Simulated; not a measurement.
Consider the strain energy of Si, cell A over cell B. The value is E(A) − E(B), in meV per atom.

A: Si (distorted diamond, Imma), 2 atoms in the cell, strained: lattice held at the given values, k-point mesh 9×9×9 on the run's own vectors.
```
Si
1.0
    3.83969     0.00000     0.00000
    1.91025     3.33079     0.00000
    1.89105     1.09544     3.12186
Si
2
Cartesian
  1.91287   1.10808   0.77835
 -0.00262  -0.00152   0.00212
```

B: Si (diamond, Fd-3m), 2 atoms in the cell, k-point mesh 10×10×10 on the run's own vectors.
```xyz
2
Lattice="0.0000 2.7350 2.7350 2.7350 0.0000 2.7350 2.7350 2.7350 0.0000" Properties=species:S:1:pos:R:3 pbc="T T T"
Si     4.1025     4.1025     4.1025
Si     2.7350     2.7350     2.7350
```

Computed with an electronic-structure code (plane waves, PAW), the program's default PAW set, cutoff 420 eV, 500 eV for r2SCAN. The structures are at rest with PBE, within the held lattices; other levels are single points on them. Neutral cells; Fermi-Dirac smearing of at most 0.05 eV in the solids, energies taken to zero width. The lattices are those relaxed with PBE or held as stated, so at other levels the solids can be strained, which adds to the spread. A dispersion term (D3(BJ), or D4 for r2SCAN) was computed beside these levels and is taken off wherever the name lacks it. Static lattices, no vibrational contributions.

Levels: PBE, LDA, PBEsol, r2SCAN.

Question: Which lies lower at each level?

Answer: Si (diamond, Fd-3m) (B): PBE (5); Si (distorted diamond, Imma) (A): LDA (-6); too close to call: PBEsol (-1), r2SCAN (0) (values in meV/atom; within 2 meV/atom of zero counts as too close to call). The levels run from LDA (-6) to PBE (5). They disagree on the sign because B is held at PBE's lattice, which is too large for LDA, and A has the smaller volume. This doesn't mean that LDA prefers the distorted form to diamond at LDA's own lattice.

The program is a code for electronic structure.
